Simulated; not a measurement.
Results of r²SCAN+rVV10 (plane waves, PAW) for wurtzite MgSe (model structure).

Run with plane-wave cutoff 500 eV, 12×12×6 k mesh (along the axes of the cell as run), gaussian smearing 0.02 eV, scalar-relativistic PAW data made under PBE.

Cell (relaxed at this level):

```cif
data_Mg2Se2
_chemical_formula_sum 'Mg2 Se2'
_space_group_name_H-M_alt 'P 1'
_space_group_IT_number 1
_cell_length_a 4.20475
_cell_length_b 4.20475
_cell_length_c 6.80188
_cell_angle_alpha 90.000
_cell_angle_beta 90.000
_cell_angle_gamma 120.000
loop_
_space_group_symop_operation_xyz
  'x, y, z'
loop_
_atom_site_label
_atom_site_type_symbol
_atom_site_fract_x
_atom_site_fract_y
_atom_site_fract_z
_atom_site_occupancy
Mg1 Mg 0.33333 0.66667 0.99946 1
Mg2 Mg 0.66667 0.33333 0.49946 1
Se1 Se 0.33333 0.66667 0.37754 1
Se2 Se 0.66667 0.33333 0.87754 1
```

Problem. What does this level give for the band gap?

Solution. 
band gap: 3.34 eV (on the SCF k mesh)

Note: the relaxation could raise the start's symmetry but not lower it, so the cell can be a saddle point.

Spin–orbit coupling is not included.

Computed values are for the static lattice.

The result took around 60 core-seconds (rough).

A model structure was made by putting elements into a prototype or built by hand; it is no filed structure, need not be a known phase, and can be a saddle point held by its symmetry.

The program is a quantum-chemistry and plane-wave code.
